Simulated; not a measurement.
Starting geometry of a relaxation of a model of amorphous Si40Ge8, as a machine-learned potential (CHGNet) left it. It is a model cell: composition and starting density were chosen by hand, and all elements were melted together.

```
CELL_PARAMETERS angstrom
     10.11851     0.00000     0.00000
      0.00000    10.11851     0.00000
      0.00000     0.00000    10.11851
ATOMIC_POSITIONS crystal
  Si 0.96227 0.82705 0.72481
  Si 0.54534 0.85316 0.75530
  Si 0.79706 0.65579 0.99168
  Si 0.30042 0.36962 0.69522
  Si 0.41843 0.21449 0.33272
  Si 0.93030 0.73953 0.16143
  Si 0.48787 0.41074 0.43955
  Si 0.62829 0.17819 0.23824
  Si 0.13035 0.57060 0.37639
  Si 0.38905 0.19339 0.81979
  Si 0.75891 0.36629 0.72785
  Si 0.14967 0.48991 0.83121
  Si 0.95600 0.96949 0.12585
  Si 0.88363 0.39350 0.32174
  Si 0.91569 0.20800 0.64580
  Si 0.18014 0.03828 0.10709
  Si 0.01907 0.04661 0.77673
  Si 0.23162 0.03249 0.88285
  Si 0.16596 0.70542 0.74618
  Si 0.34244 0.86056 0.40838
  Si 0.69293 0.30298 0.42720
  Si 0.63743 0.33943 0.07235
  Si 0.60804 0.69340 0.60229
  Si 0.70877 0.11884 0.57859
  Si 0.25019 0.25622 0.17653
  Si 0.14988 0.66244 0.16618
  Si 0.50258 0.06383 0.66448
  Si 0.33979 0.07277 0.49901
  Si 0.97934 0.19068 0.42599
  Si 0.83468 0.06661 0.29176
  Si 0.12827 0.34396 0.34966
  Si 0.75799 0.83797 0.85658
  Si 0.39706 0.68681 0.03542
  Si 0.74552 0.92759 0.44861
  Si 0.59700 0.56874 0.07069
  Si 0.33747 0.82006 0.85399
  Si 0.83774 0.74022 0.55244
  Si 0.56199 0.79516 0.39816
  Si 0.29406 0.84591 0.18436
  Si 0.90599 0.62250 0.36611
  Ge 0.83274 0.04943 0.93552
  Ge 0.25347 0.47580 0.04511
  Ge 0.26638 0.67469 0.53505
  Ge 0.88284 0.33208 0.08461
  Ge 0.52313 0.47806 0.67361
  Ge 0.63069 0.21566 0.87375
  Ge 0.57652 0.58176 0.30229
  Ge 0.91384 0.47277 0.88254
```

These are PBE, scalar-relativistic without spin-orbit coupling (plane waves to 420 eV, PAW) values and carry that method's errors. Sampling: one k-point at (1/4, 1/4, 1/4); Fermi-Dirac width 0.05 eV; no spin polarisation. The cell may change its volume, not its shape.

Cut-offs for bonds: Si-Si 2.74 Å, Si-Ge 2.80 Å, Ge-Ge 2.74 Å.

Task: What does the relaxation do?

Result: The energy falls by 38 meV/atom in 13 steps, and the largest force component goes from 0.87 to 0.021 eV/Å. The calculation finished and met its thresholds. The volume changes by +0.7 %, to 1043.6 Å³ (the energy change holds a step of up to some meV/atom where a fresh plane-wave basis is taken at the new cell). Stress components of up to 3.8 GPa stay. Mean coordination at one set of cut-offs (metal atoms count anions alone where O, N, F or Cl are present): Si 3.98 to 4.10, Ge 3.62 to 3.75. A later run seeded with moments lost them.

Task: Which 6 atoms move most, and how (Å, apart from the cell's own change and a common shift)?

Result: 
```json
[
 {"atom": "Ge44", "dx": "0.41", "dy": "-0.40", "dz": "-0.28"},
 {"atom": "Si40", "dx": "-0.56", "dy": "0.11", "dz": "-0.18"},
 {"atom": "Si22", "dx": "0.46", "dy": "0.05", "dz": "0.37"},
 {"atom": "Si28", "dx": "-0.13", "dy": "0.51", "dz": "0.18"},
 {"atom": "Si14", "dx": "-0.03", "dy": "0.17", "dz": "-0.51"},
 {"atom": "Ge47", "dx": "0.29", "dy": "0.38", "dz": "0.02"}
]
```
